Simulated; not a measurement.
Start of a relaxation of (BeTe)12/(ZnSe)3 zinc blende (111) superlattice on BeTe:

```
CELL_PARAMETERS angstrom
      4.00496     0.00000     0.00000
     -2.00248     3.46840     0.00000
      0.00000     0.00000    49.28427
ATOMIC_POSITIONS crystal
  Be 0.00000 0.00000 0.00000
  Te 0.00000 0.00000 0.04976
  Be 0.33333 0.66667 0.06635
  Te 0.33333 0.66667 0.11611
  Be 0.66667 0.33333 0.13270
  Te 0.66667 0.33333 0.18246
  Be 0.00000 0.00000 0.19904
  Te 0.00000 0.00000 0.24880
  Be 0.33333 0.66667 0.26539
  Te 0.33333 0.66667 0.31515
  Be 0.66667 0.33333 0.33174
  Te 0.66667 0.33333 0.38150
  Be 0.00000 0.00000 0.39809
  Te 0.00000 0.00000 0.44785
  Be 0.33333 0.66667 0.46443
  Te 0.33333 0.66667 0.51420
  Be 0.66667 0.33333 0.53078
  Te 0.66667 0.33333 0.58054
  Be 0.00000 0.00000 0.59713
  Te 0.00000 0.00000 0.64689
  Be 0.33333 0.66667 0.66348
  Te 0.33333 0.66667 0.71324
  Be 0.66667 0.33333 0.72983
  Te 0.66667 0.33333 0.77959
  Zn 0.00000 0.00000 0.79637
  Se 0.00000 0.00000 0.84733
  Zn 0.33333 0.66667 0.86432
  Se 0.33333 0.66667 0.91527
  Zn 0.66667 0.33333 0.93226
  Se 0.66667 0.33333 0.98321
```

These are PBE (plane waves to 420 eV, PAW) values and carry that method's errors. No spin–orbit coupling. Its k-point mesh 9×9×1, Fermi–Dirac width 0.01 eV.

Held fixed: cell quantities a, b, angles; free forces relaxed under 0.02 eV/Å.

Problem. What does it relax into, and how much energy is released?

Solution. The energy falls by 0.281 eV, and the end has space group P3m1, which the start had and the run cannot lower.

```
CELL_PARAMETERS angstrom
      4.00496     0.00000     0.00000
     -2.00248     3.46840     0.00000
      0.00000     0.00000    49.29897
ATOMIC_POSITIONS crystal
  Be 0.00000 0.00000 0.99920
  Te 0.00000 0.00000 0.04903
  Be 0.33333 0.66667 0.06558
  Te 0.33333 0.66667 0.11531
  Be 0.66667 0.33333 0.13189
  Te 0.66667 0.33333 0.18162
  Be 0.00000 0.00000 0.19822
  Te 0.00000 0.00000 0.24795
  Be 0.33333 0.66667 0.26454
  Te 0.33333 0.66667 0.31428
  Be 0.66667 0.33333 0.33087
  Te 0.66667 0.33333 0.38061
  Be 0.00000 0.00000 0.39720
  Te 0.00000 0.00000 0.44694
  Be 0.33333 0.66667 0.46353
  Te 0.33333 0.66667 0.51326
  Be 0.66667 0.33333 0.52986
  Te 0.66667 0.33333 0.57959
  Be 0.00000 0.00000 0.59618
  Te 0.00000 0.00000 0.64592
  Be 0.33333 0.66667 0.66250
  Te 0.33333 0.66667 0.71226
  Be 0.66667 0.33333 0.72875
  Te 0.66667 0.33333 0.77827
  Zn 0.00000 0.00000 0.80095
  Se 0.00000 0.00000 0.85079
  Zn 0.33333 0.66667 0.86811
  Se 0.33333 0.66667 0.91840
  Zn 0.66667 0.33333 0.93586
  Se 0.66667 0.33333 0.98635
```
